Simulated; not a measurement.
**BN, response to strain**

Consider BN in the zinc blende structure (space group F-43m, No. 216; a = 3.625 Å). Axes: x, y, z lie along the cube axes.

Strains are applied to the cell and any free atomic positions relax; under biaxial strain the out-of-plane vector relaxes too.

The values are results of PBE, PAW, 420 eV (scalar-relativistic without spin-orbit coupling), not measurements.

```tsv
biaxial strain, plane normal [001], relaxed out of plane (%)	band gap (eV)
0	4.46
0.5	4.33
1	4.20
1.5	4.07
2	3.95
2.5	?
3	3.71
```

Problem. Fit E_g = E₀ + Dε (ε in %) to the rows shown and predict the withheld row.

Solution. Least squares on the printed values gives E₀ = 4.45 eV, D = -250 meV per % of strain (largest residual 0.01 eV); this predicts 3.83 eV, and the run gives 3.83 eV, in agreement.

No phonon test of stability was made.
